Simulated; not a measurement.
A periodic model of hydrogenated amorphous carbon (C120H16): The frame is taken from the quench, at a set temperature of 300 K (mean kinetic temperature of the stretch 441 K), run with the CHGNet potential and a short-range wall. The volume is set by the preparation, not predicted. It is a model cell: composition and starting density were chosen by hand, and all elements were melted together. Levels lie close to the Fermi energy in this frame, and no moments were tried. The stretch lasted under a few ps.

```
CELL_PARAMETERS angstrom
     10.85335     0.00000     0.00000
      0.00000    10.85335     0.00000
      0.00000     0.00000    10.85335
ATOMIC_POSITIONS crystal
  C  0.08791 0.68891 0.61103
  C  0.51202 0.15113 0.03729
  C  0.20486 0.22145 0.60859
  C  0.44526 0.12073 0.61380
  C  0.58765 0.54639 0.83550
  C  0.72940 0.71024 0.21654
  C  0.79430 0.24909 0.78939
  C  0.79537 0.10669 0.46951
  C  0.52431 0.86547 0.37247
  C  0.61589 0.72184 0.55107
  C  0.07109 0.54961 0.06503
  C  0.98934 0.24321 0.69450
  C  0.94643 0.71769 0.42683
  C  0.90173 0.32371 0.75855
  C  0.53843 0.74571 0.44418
  C  0.05425 0.64741 0.49124
  C  0.17899 0.27288 0.05331
  C  0.56342 0.88826 0.25015
  C  0.63537 0.53608 0.95786
  C  0.94247 0.94532 0.35745
  C  0.06987 0.98294 0.17162
  C  0.09425 0.29218 0.64708
  C  0.36593 0.05022 0.91107
  C  0.79680 0.63688 0.11396
  C  0.44561 0.57926 0.61783
  C  0.15169 0.81217 0.33121
  C  0.39409 0.66673 0.29362
  C  0.13670 0.20967 0.27008
  C  0.37802 0.59379 0.50446
  C  0.60336 0.39879 0.15790
  C  0.86135 0.98251 0.44620
  C  0.45711 0.97087 0.42845
  C  0.80143 0.91510 0.01298
  C  0.02472 0.37282 0.19680
  C  0.92980 0.44527 0.77875
  C  0.17237 0.96877 0.88750
  C  0.97084 0.05927 0.96863
  C  0.99518 0.00286 0.73121
  C  0.06386 0.73492 0.91988
  C  0.48205 0.37794 0.19223
  C  0.28499 0.52636 0.14783
  C  0.00800 0.85189 0.93132
  C  0.78796 0.19701 0.38234
  C  0.57159 0.66311 0.78022
  C  0.25134 0.84354 0.55492
  C  0.15826 0.61423 0.42767
  C  0.38657 0.44512 0.14694
  C  0.86590 0.51766 0.15497
  C  0.25400 0.88697 0.83434
  C  0.89885 0.70095 0.04614
  C  0.52387 0.44002 0.78191
  C  0.62559 0.08507 0.01446
  C  0.67980 0.27348 0.33065
  C  0.48175 0.22076 0.81387
  C  0.25531 0.54702 0.50025
  C  0.89389 0.82569 0.00044
  C  0.01656 0.83541 0.38937
  C  0.74506 0.95479 0.62092
  C  0.37486 0.17136 0.23414
  C  0.32450 0.95189 0.37590
  C  0.44954 0.10800 0.14897
  C  0.69716 0.36691 0.23994
  C  0.60282 0.97394 0.07118
  C  0.53883 0.66522 0.65594
  C  0.73671 0.70683 0.53821
  C  0.25014 0.13639 0.26151
  C  0.73804 0.23997 0.89907
  C  0.48377 0.02892 0.54117
  C  0.06433 0.62996 0.72083
  C  0.83826 0.02747 0.97396
  C  0.63535 0.42192 0.02271
  C  0.83845 0.76453 0.50509
  C  0.00354 0.03017 0.28072
  C  0.06478 0.07197 0.06179
  C  0.38203 0.93139 0.85144
  C  0.80568 0.14069 0.71121
  C  0.43597 0.66889 0.41919
  C  0.18703 0.67630 0.31305
  C  0.51899 0.98025 0.16300
  C  0.28395 0.62723 0.24340
  C  0.33638 0.39350 0.63768
  C  0.01872 0.65693 0.01767
  C  0.10561 0.42360 0.63767
  C  0.01689 0.15746 0.30736
  C  0.41309 0.19455 0.70045
  C  0.66089 0.80779 0.18910
  C  0.23872 0.06254 0.94940
  C  0.44888 0.14789 0.92651
  C  0.64715 0.75777 0.97003
  C  0.45178 0.28138 0.28167
  C  0.75462 0.08224 0.60567
  C  0.43275 0.46771 0.68571
  C  0.98288 0.48332 0.13252
  C  0.56378 0.23586 0.35184
  C  0.12473 0.29245 0.17609
  C  0.25294 0.00632 0.27464
  C  0.22952 0.46031 0.59322
  C  0.93562 0.12005 0.71033
  C  0.81439 0.41366 0.22781
  C  0.82191 0.89509 0.53224
  C  0.25180 0.86099 0.42510
  C  0.19164 0.77246 0.63298
  C  0.19791 0.50399 0.05452
  C  0.17506 0.91127 0.21968
  C  0.20874 0.78157 0.76174
  C  0.56718 0.77068 0.86075
  C  0.21307 0.38530 0.99160
  C  0.91429 0.23372 0.32965
  C  0.63674 0.32832 0.93749
  C  0.67785 0.86676 0.05206
  C  0.17212 0.14797 0.02001
  C  0.02859 0.50287 0.71400
  C  0.73330 0.12061 0.96004
  C  0.12624 0.69925 0.81517
  C  0.54864 0.33033 0.83860
  C  0.31356 0.27900 0.66382
  C  0.47028 0.85072 0.84384
  C  0.69250 0.64059 0.00733
  C  0.91559 0.34094 0.26434
  C  0.03410 0.97001 0.87599
  H  0.08476 0.98619 0.68578
  H  0.05446 0.85931 0.48035
  H  0.55856 0.97287 0.58233
  H  0.55703 0.15949 0.40771
  H  0.19984 0.22464 0.51445
  H  0.32444 0.89436 0.60356
  H  0.70939 0.89842 0.69544
  H  0.92195 0.93496 0.71918
  H  0.37708 0.31959 0.34078
  H  0.71517 0.65660 0.29733
  H  0.20197 0.12526 0.64576
  H  0.23514 0.86744 0.15001
  H  0.46997 0.68047 0.22958
  H  0.28575 0.37387 0.92561
  H  0.90843 0.66177 0.34667
  H  0.86721 0.49970 0.83741
```

Method: PBE, scalar-relativistic without spin-orbit coupling (plane waves to 420 eV, PAW). Sampling: one k-point at (1/4, 1/4, 1/4); Fermi-Dirac width 0.05 eV; no spin polarisation. One k-point is coarse where levels lie close to the Fermi energy, as here: forces can move by some tenths of an eV/Å on a denser mesh.

What static pressure (without the ions' kinetic part) does the frame have on this sampling and cutoff?

4.93 GPa

What forces act on the atoms?


```
atom     Fx     Fy     Fz
----  -----  -----  -----
C1     0.66  -0.38   1.44
C2     0.53   1.92   1.82
C3    -1.32  -1.62   3.01
C4    -0.19  -1.35  -1.00
C5    -1.29  -0.26  -0.64
C6    -0.03  -0.98  -0.47
C7     1.65   1.03  -2.66
C8     0.40  -2.77   2.28
C9     1.74   0.41  -0.63
C10   -2.53  -1.13   1.62
C11   -0.68   0.93  -0.64
C12   -1.70   0.09   1.94
C13    0.30  -0.98  -0.31
C14    0.16  -0.01  -1.12
C15   -0.65   1.16  -0.83
C16   -1.36   0.74  -0.31
C17    0.24   3.33   0.79
C18   -0.32  -2.07   1.63
C19    0.19  -0.53   0.61
C20    1.63   1.24  -0.49
C21   -1.52   2.72   0.78
C22    0.14   0.96   0.32
C23   -1.57   0.21   0.05
C24    0.63   0.09  -0.71
C25    1.25   0.14   0.55
C26   -0.35   1.90  -0.93
C27    0.84  -0.30  -1.54
C28    0.92  -2.92  -0.03
C29    0.73  -0.40   1.04
C30    2.77   0.27  -1.53
C31   -1.23   1.91   0.34
C32   -2.94  -0.16   0.69
C33    1.24  -2.74   0.20
C34   -2.22   1.49  -0.77
C35   -0.03   1.04   0.24
C36    0.24  -0.52  -0.11
C37    0.50  -0.88   0.17
C38    0.30  -1.04   0.33
C39   -0.12   0.96   2.53
C40   -2.81   0.99  -1.23
C41    2.01   0.65  -0.34
C42   -2.42  -2.59   0.50
C43    1.43   2.41  -1.61
C44    0.70  -0.70   0.38
C45    2.81   1.64  -2.61
C46    0.17  -0.70  -1.36
C47   -0.18   1.02   0.29
C48   -5.17  -0.88   1.24
C49   -1.01  -0.59  -1.04
C50   -0.08   2.31   0.24
C51   -0.75   2.63  -1.37
C52   -0.96  -0.16   0.58
C53    0.96  -1.23   1.66
C54   -0.17  -1.43   3.43
C55   -0.25   0.28   0.30
C56    1.74  -1.16   0.66
C57    1.84  -1.54   0.36
C58    1.13  -1.79  -0.72
C59   -0.24   1.35  -0.56
C60    0.85   2.42  -1.86
C61    3.13  -4.74   0.14
C62    0.03   0.66  -0.20
C63    0.73  -0.06  -2.37
C64    0.06  -0.38  -2.47
C65   -0.21   0.08   0.01
C66    1.03  -0.45  -0.01
C67   -3.00  -1.52   4.15
C68    0.34  -2.43  -1.60
C69   -0.12  -0.16  -0.92
C70   -2.03   3.53   0.56
C71   -0.52   2.43   1.20
C72    0.49  -0.23   0.34
C73   -0.40  -0.81  -0.91
C74   -1.22  -0.65   1.50
C75   -2.81   0.83   0.27
C76    1.01   0.82   1.26
C77   -0.15   1.63  -1.26
C78   -2.42  -0.52   2.31
C79   -1.84   1.91   1.77
C80    1.88  -0.31  -0.85
C81   -0.60   3.42   1.69
C82   -0.52  -0.44  -1.18
C83    0.74  -0.25   0.81
C84    0.26  -0.15   0.58
C85   -0.10   2.05   1.38
C86   -0.27   2.20  -1.01
C87    1.57   1.02  -1.21
C88    1.12   2.37  -4.94
C89   -0.63  -0.62   0.20
C90   -1.61  -0.39   2.20
C91   -1.15  -0.67  -1.40
C92    1.25   0.58   0.24
C93    3.88  -1.17  -0.63
C94   -0.74   0.90  -1.09
C95   -1.66   2.63  -0.51
C96    2.26  -0.61   2.62
C97   -1.14   0.91  -1.87
C98    1.49   0.36  -0.79
C99    1.60   2.10  -1.06
C100  -0.92   0.41  -0.19
C101  -1.84  -1.46   1.09
C102  -2.32  -1.24   0.86
C103  -1.02  -0.49   0.19
C104   0.27  -1.58  -1.17
C105   0.01   0.19   1.31
C106  -0.06   0.24   0.46
C107   0.41  -2.22   1.22
C108  -2.64  -2.09  -0.01
C109   0.29  -2.91  -1.26
C110   0.62  -0.73   1.51
C111   0.45  -2.56  -1.10
C112  -0.59  -1.84  -0.14
C113   2.31  -0.31  -1.01
C114   1.40   0.68  -0.16
C115  -0.44  -0.47  -0.57
C116   0.76  -4.59  -0.13
C117   3.85  -1.27   0.43
C118  -0.49   1.73   0.43
C119   1.87   0.55   0.11
C120   1.22   2.08  -1.01
H121  -0.73  -0.07  -0.40
H122  -0.69   0.54   0.17
H123   0.46   0.22   0.32
H124  -0.68  -1.53   1.24
H125   0.49  -0.33  -3.14
H126  -0.05   0.05  -0.49
H127   0.00   0.55   0.58
H128   0.40  -0.52  -0.63
H129   0.67   0.37   0.60
H130  -0.04  -0.27   1.06
H131  -0.27   0.53  -0.72
H132  -0.34  -0.27  -0.20
H133   0.24  -0.49  -0.27
H134   0.20   0.23  -1.03
H135   0.58   0.61   0.81
H136   0.36  -0.01  -0.28
```
(forces in eV/Å)
